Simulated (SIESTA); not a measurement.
Band structure of MnAs (P6_3/mmc, 4 atoms in the cell).

```yaml
crystal:
  lattice:
    - [3.70738, 0.00000, 0.00000]
    - [-1.85369, 3.21069, 0.00000]
    - [0.00000, 0.00000, 5.65507]
  atoms:
    - { symbol: Mn, position: [0.00000, 0.00000, 0.00000], spin: 4.0 }
    - { symbol: Mn, position: [0.00000, 0.00000, 0.50000], spin: 4.0 }
    - { symbol: As, position: [0.66667, 0.33333, 0.75000] }
    - { symbol: As, position: [0.33333, 0.66667, 0.25000] }
```
(The spins are starting values, not results.)

Computed with SIESTA with GGA PBE, numerical atomic orbitals DZP, PseudoDojo PBE standard norm-conserving potentials (rewritten from UPF to PSML).

Settings: XC.functional = GGA; XC.authors = PBE; potentials = PseudoDojo PBE standard; PAO.BasisSize = DZP; PAO.EnergyShift = 0.01 Ry; MeshCutoff = 350 Ry; kgrid.MonkhorstPack = 7 7 4; OccupationFunction = FD; ElectronicTemperature = 0.1 eV; Spin = polarized; DM.InitSpin = [1 +4.00, 2 +4.00, 3 +0.00, 4 +0.00]; MaxSCFIterations = 150; SCF.Mixer.Method = Broyden; SCF.Mixer.Weight = 0.1.

The starting cell comes from a database of computed structures (which also holds hypothetical and non-ambient phases and stackings), without a prior relaxation at this level. Its lattice was rescaled by a random factor within 2.5 % of one. The magnetic order is the one reached from the typed start; others were not searched systematically. Values carry the incompleteness of an atom-centred basis.

Levels in eV from the Fermi level, bands 30 to 35 of the first spin channel:
```json
[
 {"point": "Γ", "30": "-2.04", "31": "-0.60", "32": "0.49", "33": "0.49", "34": "1.55", "35": "2.75"},
 {"point": "M", "30": "-2.27", "31": "-2.25", "32": "-2.07", "33": "-1.76", "34": "-0.74", "35": "1.06"},
 {"point": "K", "30": "-2.21", "31": "-2.21", "32": "-1.78", "33": "-0.55", "34": "-0.55", "35": "0.16"},
 {"point": "A", "30": "-2.72", "31": "-1.04", "32": "-1.04", "33": "1.96", "34": "1.96", "35": "1.96"},
 {"point": "L", "30": "-2.46", "31": "-2.09", "32": "-2.09", "33": "0.38", "34": "0.38", "35": "1.23"},
 {"point": "H", "30": "-2.30", "31": "-1.71", "32": "-1.71", "33": "-1.67", "34": "-1.67", "35": "2.68"}
]
```

Bands cross the Fermi level along this path, so the cell is metallic at this level.

Higher empty bands are left out: an atom-centred basis made for the valence describes them poorly.

The net moment of the cell came out as 6.44 μB.
